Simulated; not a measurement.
# LaAlO3 with two functionals, uniaxial stress, 5 GPa compression along z

The parent structure is LaAlO₃ (space group R-3c, No. 167; a = 5.4124 Å, c = 13.1925 Å (hexagonal axes)). Axes: x lies along a and z along c of the hexagonal cell.

(Cell as relaxed with PBE.)

Levels (PAW, earlier PAW set): PBE (420 eV, no SOC); r2SCAN (500 eV, without spin-orbit coupling).

Each level relaxes its own structure.

```json
[
 {"base": "volume per atom", "PBE": "11.16 Å³", "r2SCAN": "10.90 Å³"},
 {"base": "lattice parameter a", "PBE": "5.412 Å", "r2SCAN": "5.367 Å"},
 {"base": "band gap", "PBE": "4.02 eV", "r2SCAN": "4.38 eV"}
]
```

Perturbation: uniaxial stress, 5 GPa compression along z, with the cell and atoms free to relax against it.

| quantity | PBE | r2SCAN |
|---|---|---|
| strain response (xx, yy, zz) | (+0.27, +0.27, −1.40) % | (+0.24, +0.24, −1.24) % |
| energy relative to the base (free energy F) | +2.4 meV/atom | +2.1 meV/atom |
| band gap | 4.02 eV | 4.39 eV |
| valence-band top at Γ (three highest levels, from the VBM) | 0.00, -0.19, -0.19 eV | 0.00, -0.16, -0.16 eV |

PBE's energy relative to the base lies 0.3 meV/atom above r2SCAN's; PBE's band gap lies 0.37 eV below r2SCAN's. Neither level is exact; r2SCAN is the comparison here, not a measurement.

Gaps are Kohn–Sham eigenvalue differences; semilocal functionals usually give less than the measured gap. Stability under load was not tested beyond the relaxation.
